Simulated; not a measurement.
```yaml
crystal:
  lattice:
    - [17.00000, 0.00000, 0.00000]
    - [0.00000, 16.50000, 0.00000]
    - [0.00000, 0.00000, 7.74070]
  atoms:
    - { symbol: Si, position: [0.38623, 0.50000, 0.33869] }
    - { symbol: C, position: [0.38728, 0.50000, 0.58208] }
    - { symbol: Si, position: [0.43784, 0.40639, 0.66945] }
    - { symbol: C, position: [0.43858, 0.40771, 0.91296] }
    - { symbol: Si, position: [0.43784, 0.59361, 0.66945] }
    - { symbol: C, position: [0.43858, 0.59229, 0.91296] }
    - { symbol: Si, position: [0.49029, 0.50000, 0.00324] }
    - { symbol: C, position: [0.49030, 0.50000, 0.25028] }
    - { symbol: Si, position: [0.54232, 0.40715, 0.33869] }
    - { symbol: C, position: [0.54180, 0.40809, 0.58208] }
    - { symbol: Si, position: [0.54232, 0.59285, 0.33869] }
    - { symbol: C, position: [0.54180, 0.59191, 0.58208] }
    - { symbol: Si, position: [0.59520, 0.50000, 0.66945] }
    - { symbol: C, position: [0.59372, 0.50000, 0.91296] }
    - { symbol: H, position: [0.34279, 0.42693, 0.27394] }
    - { symbol: H, position: [0.34279, 0.57307, 0.27394] }
    - { symbol: H, position: [0.32553, 0.50000, 0.62634] }
    - { symbol: H, position: [0.39611, 0.33191, 0.60560] }
    - { symbol: H, position: [0.37742, 0.40546, 0.95982] }
    - { symbol: H, position: [0.46726, 0.35202, 0.95982] }
    - { symbol: H, position: [0.39611, 0.66809, 0.60560] }
    - { symbol: H, position: [0.37742, 0.59454, 0.95982] }
    - { symbol: H, position: [0.46726, 0.64798, 0.95982] }
    - { symbol: H, position: [0.50264, 0.33184, 0.27394] }
    - { symbol: H, position: [0.62547, 0.40491, 0.27396] }
    - { symbol: H, position: [0.57267, 0.35299, 0.62635] }
    - { symbol: H, position: [0.50264, 0.66816, 0.27394] }
    - { symbol: H, position: [0.62547, 0.59509, 0.27396] }
    - { symbol: H, position: [0.57267, 0.64701, 0.62635] }
    - { symbol: H, position: [0.67867, 0.50000, 0.60562] }
    - { symbol: H, position: [0.62619, 0.44656, 0.95983] }
    - { symbol: H, position: [0.62619, 0.55344, 0.95983] }
```

Levels: PBE (plane waves to 420 eV, PAW); r2SCAN (plane waves to 500 eV, PAW); HSE06. Unmarked values and the geometry are of the first. Mesh 1×1×4. No spin polarisation. Isolated but for its images some 11 Å away. A model structure. It keeps the symmetry and period of its start, so it need not be a minimum against all distortions. HSE06 ran on a 1×1×3 mesh and at PBE's edge points. Buckling under compression is shut out by symmetry and the short period.

Question: Say what this body is, and give its properties.

Answer: H-capped SiC nanowire along [111], 14 atoms a period besides the caps. An idealised model, cut from the bulk lattice.
| Quantity | Value |
|---|---|
| largest distance between nuclei across the axis | 6.00 Å |
| energy over the bulk CSi and H2 molecule | -74 meV per atom other than the caps |
| PBE gap | 4.89 eV, direct at Γ |
| electron mass along the axis (PBE) | 0.73 mₑ |
| hole mass along the axis (PBE) | 0.79 mₑ |
| valence and conduction edges under the vacuum level (PBE) | 6.19 and 1.30 eV |
| r2SCAN gap at this geometry | 5.38 eV |
| HSE06 gap at this geometry | 6.00 eV |
| axial stiffness dF/dε | 53 nN |
